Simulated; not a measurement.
Given:

```xyz
4
Lattice="4.6485 0.0000 0.0000 0.0000 4.6485 0.0000 0.0000 0.0000 4.6485" Properties=species:S:1:pos:R:3 pbc="T T T"
Y      0.0000     0.0000     0.0000
Sn     2.3243     2.3243     0.0000
Sn     0.0000     2.3243     2.3243
Sn     2.3243     0.0000     2.3243
```

The numbers are results of PBEsol, DFPT electron-phonon coupling, linearised Boltzmann equation (plane waves, PAW, scalar-relativistic), not measurements. Geometry: relaxed with this functional, without spin-orbit coupling.

**Question.** Predict λ, the logarithmic mean phonon energy and the superconducting Tc for μ* = 0.13 referred to 9.9 meV.

**Answer.** λ = 1.00, ħω_log = 8.1 meV, Tc 5.5 K from the anisotropic Eliashberg equations. μ* is a chosen number, and Tc is 7.5 K at 0.08 and 4.5 K at 0.16.

A metal at this level (no band gap). The phonons are harmonic. Spin-orbit coupling is left out. The self-energy correction of the phonons between q points moved λ by 3 %. The squared frequency of the phonon mode least converged on the k mesh is uncertain by 10 %. Halving the electron mesh (20x20x20) moves the coupling by up to 2 %, Tc by up to 2 %. Smearing 0.20 eV; phonons on a 3x3x3 q mesh, which this run doesn't test.

Computed structure, not matched to a measured one here, so possibly hypothetical: YSn3 (Pm-3m).
